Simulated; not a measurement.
Start from TiO₂ in the rutile structure (space group P4_2/mnm, No. 136; a = 4.591 Å, c = 2.939 Å). Axes: x, y, z lie along a, b, c of the conventional cell.

The change: compressive biaxial strain of 0.80 % in the plane normal to [001], as in epitaxy on a mismatched substrate; the out-of-plane cell vector and the atoms relax.

Levels (PAW): PBEsol (420 eV, scalar-relativistic without spin-orbit coupling); r2SCAN (500 eV, no spin-orbit coupling); HSE06 (420 eV, without spin-orbit coupling).

One geometry, relaxed with PBEsol, under each level:

```csv
level,band gap,lowest conduction level above the VBM at special points,pressure
PBEsol,1.86 eV,Γ 1.86 eV; R 1.90 eV; M 1.91 eV; X 2.56 eV,2.03 GPa
r2SCAN,2.24 eV,Γ 2.24 eV; R 2.29 eV; M 2.29 eV; X 2.94 eV,4.17 GPa
HSE06,3.41 eV,Γ 3.41 eV; R 3.45 eV; M 3.44 eV,–
```

Single points use the geometry relaxed with PBEsol. Their cutoffs differ, which shifts pressures a little. No phonon test of stability was made. The final runs are not spin-polarised.
